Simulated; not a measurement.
For GaN (zinc blende, F-43m) at 625 K, quasi-harmonic lattice dynamics with DFT at the PBEsol level gives a volume expansion coefficient α_V = 18.11 × 10⁻⁶ K⁻¹, an isothermal bulk modulus B_T = 176.5 GPa, a molar volume V_m = 13.890 cm³/mol and C_V = 45.70 J/(mol K). Another polymorph of this substance is known too; which is more stable was not tested here. Dynamical quadrupoles are not included, which affects long acoustic waves in this non-centrosymmetric crystal.

**Question.** Work out the Grüneisen parameter, C_P and the adiabatic bulk modulus.

**Answer.** γ = α_V B_T V_m / C_V = 0.97. C_P − C_V = α_V² B_T V_m T = 0.50 J/(mol K), so C_P = 46.20 J/(mol K). B_S = B_T C_P/C_V = B_T (1 + α_V γ T) = 178.4 GPa.
